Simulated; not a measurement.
Method: PBE (plane waves to 420 eV, PAW).

Host crystal: rock-salt ZrN, a metal or without a clear band gap (PBE).

Plane-averaged electrostatic potential energy along the normal, in eV from the Fermi level, for Sr on the 1x1 (100) surface of rock-salt ZrN (cut with top plane N + Zr), one in a 2x2 cell, started at the site 'bridge N-Zr (span 2.3 Å)':

```tsv
z (Å)	V (eV)
5.20	2.25
5.49	2.25
5.78	2.24
6.07	2.24
6.36	2.23
6.64	2.21
6.93	2.18
7.22	2.12
7.51	2.00
7.80	1.77
8.09	1.30
8.38	0.30
8.67	-1.89
8.96	-7.41
9.24	-16.41
9.53	-21.90
9.82	-19.87
10.11	-12.63
10.40	-6.16
10.69	-3.32
10.98	-4.23
11.27	-10.04
11.56	-18.69
11.84	-22.75
12.13	-18.96
12.42	-10.77
12.71	-4.81
13.00	-3.00
13.29	-4.59
13.58	-10.26
13.87	-18.47
14.16	-22.64
14.44	-19.02
14.73	-10.47
15.02	-4.28
15.31	-2.99
15.60	-5.40
15.89	-11.98
16.18	-19.66
16.47	-22.09
16.76	-16.91
17.04	-7.98
17.33	-2.19
17.62	0.15
17.91	1.02
18.20	1.01
18.49	0.08
18.78	-1.96
19.07	-3.61
19.36	-3.27
19.64	-1.30
19.93	0.48
20.22	1.29
20.51	1.73
20.80	2.00
21.09	2.18
21.38	2.29
21.67	2.36
21.96	2.41
22.24	2.44
22.53	2.46
22.82	2.47
23.11	2.48
23.40	2.48
```

Slab: 33 atoms, 7.0 Å thick at the start under the adsorbate (thin: gaps and levels are the slab's own); k 5x5x1, smearing 0.1 eV, dipole-corrected; 16 atoms held, the rest relaxed; held to the start's symmetry, so lower structures may exist; no spin, no spin-orbit, no U, no dispersion correction. At the end it is bonded to N + 4 Zr. In PBE it is, or lies within 0.03 eV of, the lowest of the starts that converged.

The vacuum level lies 2.49 eV above the Fermi level over the top face and 2.25 eV above it under the bottom face.
